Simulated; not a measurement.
Take IrO₂ in the rutile structure (space group P4_2/mnm, No. 136; a = 4.4877 Å, c = 3.1615 Å) as the base.

Level of theory: r2SCAN (PAW; 500 eV plane waves; scalar-relativistic without spin-orbit coupling).

Base values:

The pressure comes out as 0.0 GPa.

Now apply this change: the cell is scaled by 0.9942 in all directions, atoms relaxed at fixed cell.

How does this affect the energy relative to the base and pressure?

The energy increases by 3.1 meV/atom; the pressure (mean of the normal stresses, compression positive) goes from zero to 5.6 GPa.

The cells carry an imposed strain or load. Stability against distortions was not tested. No Hubbard U is applied, and correlation can decide whether such a compound is a metal. All final runs are without spin polarisation.
